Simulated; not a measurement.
A structure of (Si)2/(Ge)6 zinc blende (110) superlattice on Si off equilibrium:

```
CELL_PARAMETERS angstrom
      3.86904     0.00000     0.00000
      0.00000     5.46735     0.00000
      0.00000     0.00000    16.42347
ATOMIC_POSITIONS crystal
  Si 0.00000 0.00293 0.00056
  Si 0.50000 0.24707 0.00056
  Si 0.50000 0.50293 0.11653
  Si 0.00000 0.74707 0.11653
  Ge 0.00000 0.99241 0.23898
  Ge 0.50000 0.25759 0.23898
  Ge 0.50000 0.49367 0.36701
  Ge 0.00000 0.75633 0.36701
  Ge 0.00000 0.99382 0.49471
  Ge 0.50000 0.25618 0.49471
  Ge 0.50000 0.49382 0.62238
  Ge 0.00000 0.75618 0.62238
  Ge 0.00000 0.99367 0.75008
  Ge 0.50000 0.25633 0.75008
  Ge 0.50000 0.49240 0.87810
  Ge 0.00000 0.75759 0.87810
```

Computed with PBE (plane waves to 420 eV, PAW). Spin–orbit coupling is left out. Its k-point mesh 8×6×2, Fermi–Dirac width 0.01 eV.

**Question.** What forces act on the atoms (eV/Å, in the order given), and what is the pressure?

**Answer.** 
```
atom     Fx      Fy      Fz
----  -----  ------  ------
Si1   0.000  -0.010  -0.006
Si2   0.000   0.010  -0.006
Si3   0.000  -0.010   0.006
Si4   0.000   0.010   0.006
Ge5   0.000  -0.079  -0.017
Ge6   0.000   0.079  -0.017
Ge7   0.000  -0.093   0.009
Ge8   0.000   0.093   0.009
Ge9   0.000  -0.089   0.001
Ge10  0.000   0.089   0.001
Ge11  0.000  -0.089  -0.001
Ge12  0.000   0.089  -0.001
Ge13  0.000  -0.093  -0.009
Ge14  0.000   0.093  -0.009
Ge15  0.000  -0.079   0.017
Ge16  0.000   0.079   0.017
```

Pressure: 4.03 GPa.
